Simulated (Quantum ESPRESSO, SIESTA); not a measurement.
A SIESTA input for a self-consistent single point of YN (P1, 2 atoms in the cell) (DFT, GGA PBE, numerical atomic orbitals DZP, PseudoDojo PBE standard norm-conserving potentials (rewritten from UPF to PSML)):

```
# files in the folder: Y.psml N.psml (PseudoDojo PBE standard)
SystemName  YN
SystemLabel YN

NumberOfAtoms                2
NumberOfSpecies              2
%block ChemicalSpeciesLabel
  1 39 Y
  2 7 N
%endblock ChemicalSpeciesLabel
LatticeConstant              1.0 Ang
%block LatticeVectors
     0.000000000    2.440000000    2.440000000
     2.440000000    0.000000000    2.440000000
     2.440000000    2.440000000    0.000000000
%endblock LatticeVectors
AtomicCoordinatesFormat      Ang
%block AtomicCoordinatesAndAtomicSpecies
     0.031646800   -0.016330920   -0.036890360  1
     2.408353200    2.456330920    2.476890360  2
%endblock AtomicCoordinatesAndAtomicSpecies

XC.functional                GGA
XC.authors                   PBE
PAO.BasisSize                DZP
PAO.EnergyShift              0.01 Ry
MeshCutoff                   300 Ry
%block kgrid.MonkhorstPack
    7   0   0  0.0
    0   7   0  0.0
    0   0   7  0.0
%endblock kgrid.MonkhorstPack
OccupationFunction           FD
ElectronicTemperature        50.0 meV

MaxSCFIterations             150
SCF.Mixer.Method             Pulay
SCF.Mixer.Weight             0.2
SCF.Mixer.History            8
SCF.DM.Tolerance             1.0E-05
Diag.ParallelOverK           true
WriteForces                  true
```

**Question.** Give the Quantum ESPRESSO input for the same structure, mesh, smearing and functional.

**Answer.** One input that does it (others would too):

```fortran
&control
    calculation = 'scf',
    prefix = 'yn',
    outdir = './tmp/',
    pseudo_dir = './',
    tprnfor = .true.,
    tstress = .true.,
/
&system
    ibrav = 0,
    nat = 2,
    ntyp = 2,
    ecutwfc = 45,
    ecutrho = 360,
    occupations = 'smearing',
    smearing = 'fermi-dirac',
    degauss = 0.0036749,
/
&electrons
    conv_thr = 1.0d-9,
    mixing_beta = 0.7,
/
ATOMIC_SPECIES
Y     88.9058  Y_pbe_v1.uspp.F.UPF
N     14.0070  N.pbe-n-radius_5.UPF
CELL_PARAMETERS angstrom
   0.0000000000     2.4400000000     2.4400000000
   2.4400000000     0.0000000000     2.4400000000
   2.4400000000     2.4400000000     0.0000000000
ATOMIC_POSITIONS crystal
Y    -0.0173910000    0.0022720000    0.0106980000
N     0.5173910000    0.4977280000    0.4893020000
K_POINTS automatic
7 7 7  0 0 0
```

Basis, cutoffs, solver keys and any potentials are the target program's own. This input uses DFT, PBE, plane waves, SSSP 1.1.2 efficiency (PBE) pseudopotentials.

The starting cell has typed, rounded lattice constants, without a prior relaxation at this level. Its atoms were displaced at random from the sites of space group no. 225.
